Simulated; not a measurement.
Consider KNbO3 (space group P4mm, No. 99).

Space group P4mm (No. 99); a = b = 3.975 Å, c = 4.110 Å, α = β = γ = 90.00°

```csv
atom,site,symmetry,x,y,z
Nb,1b,4mm,0.5000,0.5000,0.4527
K,1a,4mm,0.0000,0.0000,0.9355
O,1b,4mm,0.5000,0.5000,0.9012
O,2c,2mm.,0.0000,0.5000,0.4082
```

Method: plane-wave PAW DFT at the r2SCAN level (unnamed code 500 eV), no SOC, earlier PAW set.

One change was made to it. Results:

| quantity | base | after |
|---|---|---|
| lattice parameter a | 3.975 Å | 3.931 Å |
| band gap | 2.01 eV | 2.08 eV |
| smallest direct gap | 2.91 eV | 2.92 eV |
| width of the top valence band | 1.44 eV | 1.30 eV |
| gap character | indirect, A → Γ | indirect, A → Γ |

Which change produced these results?
A) pressure 9 GPa
B) pressure 4.2 GPa
C) pressure −2 GPa

A, pressure 9 GPa. For comparison, the lattice parameter a in the other runs: pressure 4.2 GPa gives 3.955 Å; pressure −2 GPa gives 3.982 Å.

Load acts through the strain it causes; cell and atoms are relaxed under it. No phonon test of stability was made. Competing high-pressure phases were not computed. This is not the structure that KNbO3 has at room temperature and ambient pressure.
